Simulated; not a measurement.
# PtAs2: response to strain

Base system: PtAs2 (space group Pa-3, No. 205).

```
CELL_PARAMETERS angstrom
      6.05844     0.00000     0.00000
      0.00000     6.05844     0.00000
      0.00000     0.00000     6.05844
ATOMIC_POSITIONS crystal
  As 0.38339 0.38339 0.38339
  As 0.61661 0.61661 0.61661
  As 0.11661 0.61661 0.88339
  As 0.88339 0.38339 0.11661
  As 0.88339 0.11661 0.61661
  As 0.11661 0.88339 0.38339
  As 0.61661 0.88339 0.11661
  As 0.38339 0.11661 0.88339
  Pt 0.00000 0.00000 0.00000
  Pt 0.50000 0.00000 0.50000
  Pt 0.50000 0.50000 0.00000
  Pt 0.00000 0.50000 0.50000
```

Cartesian axes are those of the cell as printed.

Strains are applied to the cell and any free atomic positions relax; under biaxial strain the out-of-plane vector relaxes too.

Levels (PAW): PBE (420 eV, spin-orbit coupling left out); PBEsol (420 eV, spin-orbit coupling left out).

The base cell above is that of PBE; each level relaxes its own structures.

| case | shortest interatomic distance, PBE | shortest interatomic distance, PBEsol |
|---|---|---|
| biaxial strain −1.14 %, plane normal [111], relaxed out of plane | 2.436 Å | ? |
| biaxial strain +1.46 %, plane normal [111], relaxed out of plane | 2.449 Å | 2.426 Å |
| uniaxial strain ε_yy = −5.27 % | 2.414 Å | ? |
| uniaxial strain ε_zz = −0.14 % | 2.446 Å | 2.423 Å |

Some entries are withheld; estimate them.


- biaxial strain −1.14 %, plane normal [111], relaxed out of plane, shortest interatomic distance, PBEsol: 2.412 Å
- uniaxial strain ε_yy = −5.27 %, shortest interatomic distance, PBEsol: 2.390 Å

PBE lies above PBEsol in every row, by 0.023 Å to 0.024 Å. They put the cases in the same order.

No phonon test of stability was made. All final runs are without spin polarisation.
